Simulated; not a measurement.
Here is the system:

End structure of a constructed model of the (111)A surface of zinc-blende GaAs, Ga-terminated, 2x2 O adatom at H3 (bottom of the slab: 3 H on 4 bottom sites):

```
CELL_PARAMETERS angstrom
      8.12558     0.00000     0.00000
     -4.06279     7.03696     0.00000
      0.00000     0.00000    29.50000
ATOMIC_POSITIONS crystal
  As 0.00246 0.99830 0.33425
  As 0.49525 0.99762 0.33397
  As 0.00246 0.50416 0.33425
  As 0.49944 0.49972 0.31675
  Ga 0.34650 0.19220 0.35667
  Ga 0.83252 0.16626 0.35717
  Ga 0.34650 0.65429 0.35667
  Ga 0.80801 0.65401 0.35594
  As 0.33333 0.16667 0.44100
  As 0.83333 0.16667 0.44100
  As 0.33333 0.66667 0.44100
  As 0.83333 0.66667 0.44100
  Ga 0.16667 0.33333 0.46911
  Ga 0.66667 0.33333 0.46911
  Ga 0.16667 0.83333 0.46911
  Ga 0.66667 0.83333 0.46911
  As 0.16640 0.33320 0.55290
  As 0.66059 0.32071 0.55416
  As 0.17944 0.83972 0.55414
  As 0.66059 0.83988 0.55416
  Ga 0.99688 0.99376 0.57672
  Ga 0.50067 0.00033 0.59603
  Ga 0.99688 0.50312 0.57672
  Ga 0.50628 0.50314 0.57654
  As 0.99263 0.98473 0.66061
  As 0.50014 0.00007 0.68817
  As 0.99263 0.50790 0.66061
  As 0.51536 0.50768 0.66045
  Ga 0.30170 0.19880 0.69414
  Ga 0.89699 0.19849 0.69405
  Ga 0.30170 0.60290 0.69414
  Ga 0.83317 0.66658 0.69218
  H  0.99699 0.00098 0.28255
  H  0.50469 0.00235 0.28227
  H  0.99699 0.49601 0.28255
  O  0.16690 0.33345 0.72297
```

Slab: 36 atoms, 13.2 Å thick at the start with caps and adatoms (thin: gaps and levels are the slab's own); k 3x3x1, smearing 0.025 eV, dipole-corrected; single point; on the structure that PBE left under its start's symmetry; spin-polarised, ending with about 1.0 μB a cell, a value that depends on the mesh; orders that need a larger cell were not tried, no spin-orbit, no U. The slab shows no gap on its mesh. The program's check for a lower electronic state was not made. In PBE it lies 0.12 eV a 1x1 cell over the lowest computed structure of the same composition (2x2 O adatom at T4).

Problem. Give the work function of the top face at the level the program with r2SCAN, at the PBE geometry and the start's symmetry.

Solution. 4.39 eV
